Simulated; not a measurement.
Consider the following.

```
CELL_PARAMETERS angstrom
      4.43316     0.00000     0.00000
      2.21658     3.83923     0.00000
      2.21658    -1.27974     3.67531
ATOMIC_POSITIONS crystal
  Si 0.00000 0.00000 0.00000
  Mg 0.50078 0.24961 0.74883
  Mg 0.49922 0.75039 0.25117
```

No spin polarisation.

All numbers come from r2SCAN (PAW, spin-orbit coupling left out). k-mesh 9×9×9 (Γ-centred); smearing 0.05 eV (Fermi–Dirac).

### Question
What is the computed pressure (mean of the normal stresses, compression positive)?

### Answer
1.06 GPa.

### Question
Predict the space group.

### Answer
R-3m (No. 166).

### Question
Predict the band gap.

### Answer
0.38 eV.

The cells carry an imposed strain or load. No phonon test of stability was made. The cell was made from Mg$_{2}$Si (space group Fm-3m, No. 225) by this change: biaxial strain −1.08 %, plane normal [111], relaxed out of plane.
